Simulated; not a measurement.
System: rock-salt ZrN. Method: r²SCAN (PAW).

Run with plane-wave cutoff 600 eV, 24×24×24 k mesh, Fermi–Dirac smearing of the program's default width, scalar-relativistic PAW data made under PBE.

Computed at the level's own relaxed cell.

Hill averages of the elastic tensor: K = 262.5 GPa, G = 157.8 GPa. Volume 12.056 Å³/atom, mean atomic mass 52.615 u.

Question: Work out the density, the sound velocities of a polycrystal and the elastic Debye temperature, and Pugh's ratio at this level.

Answer: ρ = 1.66054 × 52.615/12.056 = 7.247 g/cm³. v_l = √[(K + 4G/3)/ρ] = 8.078 km/s and v_t = √(G/ρ) = 4.666 km/s. The mean follows from 3/v_m³ = 1/v_l³ + 2/v_t³: v_m = 5.180 km/s. Θ_D = (ħ/k_B) v_m (6π²/V)^(1/3) = 76.38 K Å s/km × 5.180 × 1.6999 Å⁻¹ = 673 K, counting all atoms of the cell. K/G = 1.66, to be set beside Pugh's rough bound of 1.75 between brittle and ductile metals.
